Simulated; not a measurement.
```
CELL_PARAMETERS angstrom
     16.00000     0.00000     0.00000
      0.00000    16.00000     0.00000
      0.00000     0.00000     3.48087
ATOMIC_POSITIONS crystal
  Be 0.36227 0.52376 0.00000
  Be 0.37022 0.59541 0.50000
  Be 0.43398 0.39955 0.00000
  Be 0.41907 0.47376 0.50000
  Be 0.42829 0.63812 0.00000
  Be 0.50000 0.37062 0.50000
  Be 0.50000 0.52048 0.00000
  Be 0.50000 0.61392 0.50000
  Be 0.56602 0.39955 0.00000
  Be 0.58093 0.47376 0.50000
  Be 0.57171 0.63812 0.00000
  Be 0.63773 0.52376 0.00000
  Be 0.62978 0.59541 0.50000
```

Levels: PBE (plane waves to 420 eV, PAW); r2SCAN (plane waves to 500 eV, PAW). Unmarked values and the geometry are of the first. Mesh 1×1×18. No spin polarisation. Isolated but for its images some 11 Å away. A model structure. It keeps the symmetry and period of its start, so it need not be a minimum against all distortions. Buckling under compression is shut out by symmetry and the short period.

Problem. Say what this body is, and give its properties.

Solution. Bare Be wire along [0001], 13 atoms a period. An idealised model, cut from the bulk lattice.
- largest distance between nuclei across the axis = 4.43 Å
- energy over the bulk Be = +717 meV/atom
- PBE gap = 0.20 eV, indirect, from Γ to k = 0.312 × 2π/c
- electron mass along the axis (PBE) = 0.27 mₑ
- hole mass along the axis (PBE) = 0.16 mₑ
- valence and conduction edges under the vacuum level (PBE) = 4.27 and 4.07 eV
- r2SCAN gap at this geometry = 0.24 eV
- axial stiffness dF/dε = 107 nN
